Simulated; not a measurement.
Worked example: self-consistent single point of MnIr (P4mm, 2 atoms in the cell) in the unnamed code

Method of the run: PBEsol, default PAW files made with PBE (plane waves; the unnamed code).

This input was run:

Unnamed-code input:
```yaml
# MnIr
crystal:
  lattice:
    - [2.654961, 0.000000, 0.000000]
    - [0.000000, 2.654961, 0.000000]
    - [0.000000, 0.000000, 3.653457]
  atoms:
    - { symbol: Mn, position_ang: [1.327481, 1.327481, 1.876730], spin: 4.0 }
    - { symbol: Ir, position_ang: [0.000000, 0.000000, 0.000000] }
basis:
  ecutwfc: 420.0 eV
kpoints:
  mp_grid: { grid: [10, 10, 8] }
hamiltonian:
  xc: pbesol
  pseudopotentials: { kind: paw }
magnetization:
  spin_polarized: true
scf:
  occupations: { method: fermi_dirac, width: 0.1 eV }
output:
  forces: true
  eigenvalues: true
  stress: true
```

Output, abridged:

```
WARN dft: RAYON_NUM_THREADS=1 ignored (pool sized by the plan → 1); use --threads N
Pseudopotentials: kind: paw
Pseudopotential: Mn, paw, valence charge 15
Pseudopotential: Ir, paw, valence charge 17
Crystal: 2 atoms, lattice volume = 25.753 Å³
Basis set: ecut = 420 eV, 505 PW (Γ), exchange–correlation on 36×36×50 points (8 copies of the dense FFT grid, shifted against one another)
Bands: 22, of which v1, the nominal top of the filled ones, is band 16 counted from 1 (15 counted from 0)
Symmetry: 8 space group operations
Space group: P4mm (ITA 99), of the structure as read, at distance tolerance 3.0e-5 Å
Magnetic group: BNS 99.163 (UNI 823), of the structure as read, at distance tolerance 3.0e-5 Å
k-points: 105 of 800 (time reversal used)
PAW frozen core: Mn, regenerated for the run's functional, and the local potential with it
PAW frozen core: Ir, regenerated for the run's functional, and the local potential with it
Initial density: superposition of atomic densities (chi_scale 0.1, normalization cell)
Starting moments: Σ|m| = 4 μB on 1 of 2 sites
Initial wavefunctions: pseudopotential atomic-orbital guess
Eigensolver: davidson
Functional: x = pbesol(κ = 0.804, μ = 0.12345679012345678), c = pbesol(β = 0.046)
SCF iter   1: F=—  HF=-15669.950737 eV  |F-HF|=—  |Δ(HF+E_count)|=         —  Δρ=2.25e-1 (↑2.25e-1 ↓1.20e-1)  dr2=3.03e0  dr2_m=6.82e0  M=1.307 μB ∫|m|=1.606 μB  β_m=0.30  ethr=3.10e-3  ⟨swp⟩=4.1  Hψ=16811  notcnv=0
Mixer restart at iter 1: flushing history
all-band conjugate gradients solve this SCF's bands
preconditioner: auto → none
SCF iter   2: F=—  HF=-15667.949231 eV  |F-HF|=—  |Δ(HF+E_count)|=    2.00e0  Δρ=1.10e-1 (↑1.10e-1 ↓9.17e-2)  dr2=4.63e-1  dr2_m=2.31e0  M=1.514 μB ∫|m|=1.867 μB  β_m=0.47  ethr=3.10e-3  ⟨swp⟩=2.3  Hψ=8716  notcnv=0
SCF iter   3: F=—  HF=-15668.652068 eV  |F-HF|=—  |Δ(HF+E_count)|=   7.03e-1  Δρ=1.01e-1 (↑1.01e-1 ↓2.70e-2)  dr2=3.50e0  dr2_m=6.94e-1  M=1.363 μB ∫|m|=1.623 μB  β_m=0.37  ethr=1.45e-3  ⟨swp⟩=3.3  Hψ=10431  notcnv=0
SCF iter   4: F=—  HF=-15667.937521 eV  |F-HF|=—  |Δ(HF+E_count)|=   7.15e-1  Δρ=2.72e-2 (↑1.26e-2 ↓2.72e-2)  dr2=9.11e-2  dr2_m=8.43e-2  M=1.395 μB ∫|m|=1.755 μB  β_m=0.44  ethr=1.45e-3  ⟨swp⟩=3.5  Hψ=10621  notcnv=0
SCF iter   5: F=—  HF=-15668.093057 eV  |F-HF|=—  |Δ(HF+E_count)|=   1.56e-1  Δρ=4.25e-3 (↑2.15e-3 ↓4.25e-3)  dr2=9.54e-3  dr2_m=8.21e-4  M=1.237 μB ∫|m|=1.570 μB  β_m=0.72  ethr=2.85e-4  ⟨swp⟩=2.3  Hψ=9049  notcnv=0
SCF iter   6: F=—  HF=-15668.101489 eV  |F-HF|=—  |Δ(HF+E_count)|=   8.43e-3  Δρ=2.88e-3 (↑1.86e-3 ↓2.88e-3)  dr2=6.72e-3  dr2_m=1.27e-4  M=1.213 μB ∫|m|=1.527 μB  β_m=0.71  ethr=2.98e-5  ⟨swp⟩=2.1  Hψ=7867  notcnv=0
SCF iter   7: F=—  HF=-15668.100495 eV  |F-HF|=—  |Δ(HF+E_count)|=   9.94e-4  Δρ=1.39e-3 (↑1.39e-3 ↓7.39e-4)  dr2=1.55e-3  dr2_m=5.41e-5  M=1.195 μB ∫|m|=1.497 μB  β_m=0.59  ethr=2.10e-5  ⟨swp⟩=2.0  Hψ=7306  notcnv=0
SCF iter   8: F=—  HF=-15668.100508 eV  |F-HF|=—  |Δ(HF+E_count)|=   1.32e-5  Δρ=1.06e-3 (↑1.06e-3 ↓3.90e-4)  dr2=5.64e-4  dr2_m=3.57e-5  M=1.196 μB ∫|m|=1.498 μB  β_m=0.78  ethr=4.84e-6  ⟨swp⟩=2.0  Hψ=5977  notcnv=0
SCF iter   9: F=—  HF=-15668.100574 eV  |F-HF|=—  |Δ(HF+E_count)|=   6.57e-5  Δρ=3.28e-4 (↑2.35e-4 ↓3.28e-4)  dr2=3.84e-6  dr2_m=1.83e-5  M=1.199 μB ∫|m|=1.500 μB  β_m=0.77  ethr=1.76e-6  ⟨swp⟩=2.0  Hψ=5448  notcnv=0
SCF iter  10: F=—  HF=-15668.100571 eV  |F-HF|=—  |Δ(HF+E_count)|=   2.40e-6  Δρ=3.14e-5 (↑3.14e-5 ↓1.53e-5)  dr2=2.81e-7  dr2_m=9.71e-8  M=1.198 μB ∫|m|=1.498 μB  β_m=0.79  ethr=1.20e-8  ⟨swp⟩=2.0  Hψ=6770  notcnv=0
SCF iter  11: F=—  HF=-15668.100571 eV  |F-HF|=—  |Δ(HF+E_count)|=   1.79e-7  Δρ=5.91e-6 (↑5.00e-6 ↓5.91e-6)  dr2=1.61e-9  dr2_m=6.50e-9  M=1.198 μB ∫|m|=1.498 μB  β_m=0.90  ethr=8.78e-10  ⟨swp⟩=2.1  Hψ=6181  notcnv=0
SCF iter  12: F=-15668.100571 eV  HF=-15668.100571 eV  |F-HF|=7.38e-8  |Δ(HF+E_count)|=   1.20e-8  Δρ=7.06e-6 (↑7.06e-6 ↓6.85e-6)  dr2=7.95e-8  dr2_m=7.56e-10  M=1.198 μB ∫|m|=1.498 μB  ethr=5.03e-12  ⟨swp⟩=1.7  Hψ=13897  notcnv=0
SCF 1 converged in 12 iterations: F = -15668.100571 eV  dr2 = 7.95e-8
SCF converged after 12 iterations
Magnetization: 1.1977 μB (16.5989 up, 15.4011 down)
Absolute magnetization: 1.5000 μB (∫|ρ↑−ρ↓|, with the PAW one-centre terms)
Spin contamination: 0.0853 ħ² per cell (⟨S²⟩ above its minimum at these occupations)
Per-site moments (μB) at R_I (Å): [(1.3024983849087186, 1.0662281446651722), (-0.11239312186740902, 1.0662281446651722)]
Free energy (F): -15668.100571 eV
Harris-Foulkes:  -15668.100571 eV  (|F-HF|=7.38e-8)
Internal energy: -15668.033727 eV  (E = F + TS)
E sigma→0 (E₀):  -15668.067149 eV
Entropy (-TS):   -0.066844 eV (-33.422 meV/atom)
Fermi energy:    22.312497 eV
--- Per-component energies (eV) ---
  E_band       = -264.902584
  E_kinetic    = 928.608267
  E_local      = -2716.755525  (includes V_loc(G=0)·N_el)
  E_nonlocal   = 315.639452
  E_hartree    = 1091.092097
  E_xc         = -380.667553
  E_vxc        = -446.527687  (∫ρ·V_xc dr)
  E_paw        = -10356.407226  (= ΣΔE_a)
  E_vpaw       = -528.053767  (= ΣTr[D̂ρ^β])
  E_aug_tail   = 0.000036  (compensation charges beyond the density's cutoff)
  E_ewald      = -4549.978210
  E_core_change = 0.434935  (= ΣΔE_core)
  E_smearing   = -0.066844  (= −TS)
  E_closure    = -0.000000  (closes the sum)
  Σ components = -15668.100571   (vs F -15668.100571, Δ=0.00e0)
--- Forces (eV/Å), atoms counted from 1 ---
  atom   1  Mn    -0.00000000     0.00000000    -0.29104455
  atom   2  Ir     0.00000000     0.00000000     0.29106649
  max |Σ_I F_I| component: 2.19e-5 eV/Å
--- Stress (GPa, compression-positive) ---
       -9.908297       0.000000      -0.000000
        0.000000      -9.908297       0.000000
       -0.000000       0.000000      -8.989477
  P = ⅓ Tr σ = -9.6020 GPa (-96.020 kbar)
  The stress holds the Pulay correction. Without it, at fixed plane waves, as pw.x and ABINIT print it: P = -9.6577 GPa
--- Band table (eV; the first three rows and the last of 210) ---
  k-point 0 ↑: bands = ["-70.1861", "-57.4415", "-27.1426", "-26.8087", "-26.8087", "-26.2680", "-26.1142", "-26.1142", "12.4421", "15.8268", "16.0489", "19.7291", "19.7291", "20.4044", "21.5810", "21.8001", "23.3513", "23.7373", "23.7373", [...]
  k-point 1 ↑: bands = ["-70.1861", "-57.4415", "-27.1275", "-26.8049", "-26.8049", "-26.2873", "-26.1182", "-26.1182", "12.6468", "15.9386", "16.1133", "19.8267", "19.8267", "20.2854", "21.6302", "21.6670", "23.2905", "23.4822", "23.4822", [...]
  k-point 2 ↑: bands = ["-70.1859", "-57.4417", "-27.0877", "-26.7956", "-26.7956", "-26.3368", "-26.1279", "-26.1279", "13.2094", "16.2358", "16.2831", "19.9863", "20.1161", "20.1161", "21.2984", "21.7667", "22.5635", "22.8457", "22.8457", [...]
  k-point 104 ↓: bands = ["-70.1820", "-55.9617", "-27.3219", "-27.3219", "-26.9771", "-24.9765", "-24.9765", "-24.8751", "16.0328", "17.6223", "17.6223", "19.7572", "20.5180", "20.5180", "21.4501", "22.9673", "24.1406", "24.5780", "30.7768", [...]
```

The run converged in 12 iterations.

The starting cell comes from a database of computed structures (which also holds hypothetical and non-ambient phases and stackings), without a prior relaxation at this level. Its lattice was rescaled by up to half a per cent. One atom was moved a little off its site on purpose. Spin-orbit coupling is off. With one magnetic atom in the cell only a parallel order is possible. Real L1₀-type MnIr is an antiferromagnet, so the energy, moments and pressure here belong to a ferromagnetic state that isn't its ground state. With a pressure of about -10 GPa the cell is away from the equilibrium volume of this ferromagnetic state at this level. The unnamed code's pressure includes its estimate of the finite-basis (Pulay) stress.
